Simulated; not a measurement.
Cell and atoms of amorphous Al28O43Li2:

```
Al28Li2O43
1.0
    9.23989    -0.00960     0.10398
   -0.00960     9.43187     0.18983
    0.10398     0.18983     9.21682
Al O Li
28 43 2
Direct
  0.21413   0.89692   0.35951
  0.65201   0.21731   0.83987
  0.35014   0.65819   0.17588
  0.13161   0.45076   0.02578
  0.06746   0.96005   0.00942
  0.90201   0.24742   0.66869
  0.84540   0.21137   0.06863
  0.91392   0.45924   0.30602
  0.66164   0.68078   0.26843
  0.08299   0.22937   0.23402
  0.22192   0.88590   0.69394
  0.94537   0.75275   0.59484
  0.20388   0.34662   0.51767
  0.71740   0.98693   0.69911
  0.12302   0.53470   0.73540
  0.68521   0.51035   0.56010
  0.33931   0.93541   0.04270
  0.51839   0.72551   0.85020
  0.42384   0.12306   0.53901
  0.72361   0.21741   0.39542
  0.38588   0.23790   0.21735
  0.80734   0.50119   0.83408
  0.58424   0.42890   0.04251
  0.61272   0.05415   0.20853
  0.98334   0.00991   0.49399
  0.40992   0.64682   0.53372
  0.74350   0.89887   0.00637
  0.39386   0.38783   0.75924
  0.82424   0.11760   0.79330
  0.18045   0.58935   0.13590
  0.39642   0.75453   0.70253
  0.60080   0.65793   0.45182
  0.82437   0.89693   0.57616
  0.52705   0.56943   0.17444
  0.41699   0.77002   0.01320
  0.86416   0.16122   0.51057
  0.33571   0.25357   0.40166
  0.99065   0.51275   0.89074
  0.92248   0.84675   0.00551
  0.23315   0.30007   0.12302
  0.75536   0.34852   0.96875
  0.50622   0.49515   0.63943
  0.23079   0.96888   0.88514
  0.24556   0.52662   0.56811
  0.32155   0.24556   0.66180
  0.63672   0.57947   0.90319
  0.57396   0.09838   0.40426
  0.74802   0.36328   0.70300
  0.83557   0.60351   0.64744
  0.10332   0.07281   0.34438
  0.09805   0.72863   0.71021
  0.75165   0.40244   0.41124
  0.65850   0.85864   0.83973
  0.65900   0.85954   0.18363
  0.49763   0.31714   0.90220
  0.31748   0.96073   0.52305
  0.84677   0.62653   0.25544
  0.18397   0.88794   0.15472
  0.56333   0.29379   0.18602
  0.68324   0.08301   0.01390
  0.79662   0.13612   0.24283
  0.06147   0.34604   0.67330
  0.25664   0.47185   0.86357
  0.41884   0.05430   0.16037
  0.07866   0.02079   0.66002
  0.33794   0.73634   0.35266
  0.56789   0.10740   0.68947
  0.04590   0.82556   0.43933
  0.06556   0.36591   0.38192
  0.95877   0.36257   0.14562
  0.01885   0.13328   0.04432
  0.01096   0.71873   0.15943
  0.16926   0.15679   0.77256
```

Methods: PBE, scalar-relativistic without spin-orbit coupling; r2SCAN, scalar-relativistic without spin-orbit coupling; HSE06, scalar-relativistic without spin-orbit coupling. Neutral PBE cell, which sets geometry, pressure and energy: sampling: a 2×2×2 Γ-centred mesh; Fermi-Dirac width 0.02 eV; no spin polarisation. Exact exchange is cut at the faces of this 9 Å cell, which leaves hybrid gaps a finite-size error.

Preparation: random packing, a CHGNet melt and quench, and a DFT relaxation. O atoms were pushed apart during the dynamics, to hinder bonds among them. The hot cell started wider than the set density and was brought back towards it in steps. It is the lowest in DFT energy of 2 quenches. It is a model cell: composition and starting density were chosen by hand, and all elements were melted together. No dispersion term was used. Cooling ran many orders faster than in experiment, which tends to leave more defects and strain. One small periodic cell is one sample of the glass; other quenches scatter about these values. Volume and shape were free in the relaxation.

Question: Give the pressure, the energy against reference phases and the spacing of the highest filled and lowest empty levels.

Answer: 
```json
{
 "Pressure on a 2×2×2 Γ-centred mesh": "0.08 GPa",
 "Largest force and stress component on that mesh (the relaxation ran on the zone centre alone)": "0.04 eV/Å and 0.1 GPa",
 "Energy relative to corundum + Li2O (Fm-3m) (lowest mix at this level among the phases computed, not always the ambient ones)": "0.156 eV/atom",
 "Level gap on a 2×2×2 Γ-centred mesh (PBE)": "3.08 eV",
 "Level gap at the zone centre (PBE)": "3.07 eV",
 "Level gap at the zone centre (r2SCAN)": "3.67 eV",
 "Level gap at the zone centre (HSE06)": "4.76 eV",
 "Distance between the nearest levels spread over more than a fifth of the atoms or a third of the atoms of their main element (six at least) (PBE, zone centre)": "3.99 eV"
}
```

Question: At PBE and the zone centre, how localised are the states just below and above the Fermi level (participation number: the atoms over which a state spreads)?

Answer: The highest filled state is spread over 2.7 atoms' worth, largest on O65, with weights by element (charge in smoothed Voronoi cells) O 0.95, Al 0.04, Li 0.01. The lowest empty state is spread over 64.6 atoms' worth, largest on Al17, with weights by element (charge in smoothed Voronoi cells) O 0.57, Al 0.41, Li 0.02.

At PBE the levels at the filled edge of the gap are localised (band-tail or defect states), and the nearest spread-out levels lie 4.0 eV apart at the zone centre.

Cut-offs for bonds: Al-Al 2.66 Å, Al-O 2.22 Å, Al-Li 2.76 Å, O-O 1.58 Å, O-Li 2.33 Å, Li-Li 2.86 Å. Two cations that share two anions don't count as bonded, nor two that share one unless they lie closer than Al-Al 2.59 Å, Al-Li 2.69 Å, Li-Li 2.78 Å.

Added carriers, by PBE, scalar-relativistic without spin-orbit coupling on the zone centre alone. Charged cells keep the cell fixed and stand in a uniform background, with no image correction, at a width of 0.01 eV; where the count is odd the moment is locked at 1 μB, unless the neutral cell bore moments. Each starts from the undistorted neutral geometry alone. PBE's self-interaction favours spread-out carriers, so it can miss traps that a hybrid finds.

Question: What happens at PBE when the cell takes an extra electron and the atoms relax?

Answer: Relaxation lowers the charged cell by 0.02 eV. The largest moves are Al12 0.03 Å, Al8 0.03 Å, Al17 0.02 Å, O49 0.02 Å. The level that holds the added charge spreads over 62.4 atoms' worth, most on Al17 (weight 0.03): a carrier spread over the cell. No bond crosses its cut-off with a change of over 0.15 Å (metal-metal contacts aside). Made neutral again at that geometry, the cell lies +0.03 eV from the neutral start.

Question: What happens at PBE when the cell takes a hole and the atoms relax?

Answer: Relaxation lowers the charged cell by 0.52 eV. The largest moves are O65 0.21 Å, Al11 0.15 Å, O56 0.15 Å, Al25 0.14 Å. The level that was emptied spreads over 2.6 atoms' worth, most on O65 (weight 0.50): a localised (trapped) carrier, which neighbours of that atom can share. No bond crosses its cut-off with a change of over 0.15 Å (metal-metal contacts aside). Made neutral again at that geometry, the cell lies +1.12 eV from the neutral start.
